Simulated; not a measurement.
**Fe3Ge (Pm-3m, No. 221, 4 atoms in the cell; start mp-20344)**

Computed with PBEsol (plane waves, PAW).

Settings: plane-wave cutoff 500 eV, 12×12×12 k mesh, Fermi–Dirac smearing 0.05 eV, spin-polarised start, scalar-relativistic PAW data made under PBE.

Cell (relaxed at this level):

```
CELL_PARAMETERS angstrom
      3.58262     0.00000     0.00000
      0.00000     3.58262     0.00000
      0.00000     0.00000     3.58262
ATOMIC_POSITIONS crystal
  Fe 0.00000 0.50000 0.50000
  Fe 0.50000 0.00000 0.50000
  Fe 0.50000 0.50000 0.00000
  Ge 0.00000 0.00000 0.00000
```

- band gap: none

Note: the run is ferromagnetic, with about 2.1 μB on each Fe; this order was assumed, not searched for or taken from measurement; the relaxation could not lower the start's symmetry, so the cell can be a saddle point above a distorted one.

Spin–orbit coupling is not included.

Static lattice: no zero-point or thermal effects.

Computing time: roughly 90 core-seconds.

A start named mp-… is a Materials Project structure, which need not be a measured phase.
